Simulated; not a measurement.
A structure of (Al,La)N alloy cell Al7LaN8 (wurtzite start) off equilibrium:

```xyz
16
Lattice="6.4975 0.0000 0.0000 0.0000 5.5841 -0.0067 0.0000 -0.0061 5.1465" Properties=species:S:1:pos:R:3 pbc="T T T"
Al     0.0000     1.8101    -0.0360
La     3.2488     1.8674    -0.0459
Al     1.5359     4.6637    -0.0471
Al     4.9616     4.6637    -0.0471
Al     1.5507     0.8847     2.5885
Al     4.9468     0.8847     2.5885
Al     3.2488     3.8366     2.5874
Al     0.0000     3.6908     2.5345
N      0.0000     1.8529     1.8959
N      3.2488     1.8719     2.3911
N      1.5960     4.6335     1.8941
N      4.9016     4.6335     1.8941
N      1.3755     0.7885     4.4383
N      5.1221     0.7885     4.4383
N      3.2488     4.1305     4.4539
N      0.0000     3.6288     4.4846
```

Computed with PBE (plane waves to 420 eV, PAW). Spin–orbit coupling is left out. Its k-point mesh 3×4×4, Fermi–Dirac width 0.01 eV.

### Question
What forces act on the atoms (eV/Å, in the order given), and what is the pressure?

### Answer
```tsv
atom	Fx	Fy	Fz
Al1	0.000	0.205	0.027
La2	0.000	0.063	0.052
Al3	0.061	-0.036	-0.059
Al4	-0.061	-0.036	-0.059
Al5	-0.059	-0.072	0.077
Al6	0.059	-0.072	0.077
Al7	0.000	0.068	0.086
Al8	0.000	0.004	-0.078
N9	0.000	0.061	-0.052
N10	0.000	-0.043	0.087
N11	0.081	0.001	-0.046
N12	-0.081	0.001	-0.046
N13	-0.276	-0.079	-0.012
N14	0.276	-0.079	-0.012
N15	0.000	0.162	-0.068
N16	0.000	-0.148	0.027
```

Pressure: 1.97 GPa.
